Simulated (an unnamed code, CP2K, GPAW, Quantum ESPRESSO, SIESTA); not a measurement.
**Code comparison for TePdSe (P3m1, 3 atoms in the cell)**

Self-consistent single point.

```xyz
3
Lattice="3.9274 0.0000 0.0000 -1.9637 3.4013 0.0000 0.0000 0.0000 5.0289" Properties=species:S:1:pos:R:3 pbc="T T T"
Te     0.0000     0.0000     3.6739
Pd     0.0000     2.2675     0.0448
Se     1.9637     1.1338     1.3102
```

Shared settings, as the unnamed code writes them: kpoints.mp_grid.grid = 10 10 7; scf.occupations.method = gaussian; scf.occupations.width = 0.1 eV. Potentials and cutoffs stand in the table.

```csv
code,model,pressure (GPa),largest force (eV/Å),cutoff
SIESTA,"LDA PW92, numerical atomic orbitals DZP, PseudoDojo LDA standard norm-conserving potentials (rewritten from UPF to PSML)",-3.88,0.050,grid 400 Ry
CP2K,"LDA (Pade form), GPW, DZVP-MOLOPT-SR-GTH basis, GTH-PADE potentials (GTH_POTENTIALS)",-5.12,0.258,grid 500 Ry
Quantum ESPRESSO,"LDA (PZ), GBRV 1.5 ultrasoft (LDA) pseudopotentials",-4.45,0.236,40 Ry
GPAW,"LDA (Perdew-Wang 92), GPAW PAW datasets LDA (gpaw-data 1.0.1)",-5.56,0.242,600 eV
unnamed code,"LDA (PW92), PAW files made with PBE",-5.27,0.242,420 eV
```

Size of the force on each atom (eV/Å): Sizes of forces hide their directions.

| code | Te1 | Pd2 | Se3 |
|---|---|---|---|
| SIESTA | 0.036 | 0.015 | 0.050 |
| CP2K | 0.019 | 0.240 | 0.258 |
| Quantum ESPRESSO | 0.026 | 0.236 | 0.209 |
| GPAW | 0.242 | 0.023 | 0.217 |
| unnamed code | 0.182 | 0.061 | 0.242 |

On the unnamed code's run: spin-orbit coupling is off. Spin polarisation is off.

The spread over the programs that give each value: pressure within 1.68 GPa; largest force within 0.208 eV/Å.

SIESTA and CP2K use small atom-centred bases, whose incompleteness enters pressures, forces and empty levels differently from a plane-wave cutoff. The unnamed code's pressure is given at a fixed set of plane waves, as the other plane-wave codes print theirs; with its correction for the finite basis it is -5.23 GPa. The same LDA comes in different parametrisations, which differ slightly. In the pressure, SIESTA (by 1.39) lies more than 1 GPa from the median of the plane-wave programs.

The starting cell comes from a database of computed structures (which also holds hypothetical and non-ambient phases and stackings), without a prior relaxation at this level.

Left out of this page: ABINIT (with a known weakness of the program); Elk (not drawn, or without a comparable value).

Keys are those of the unnamed code.
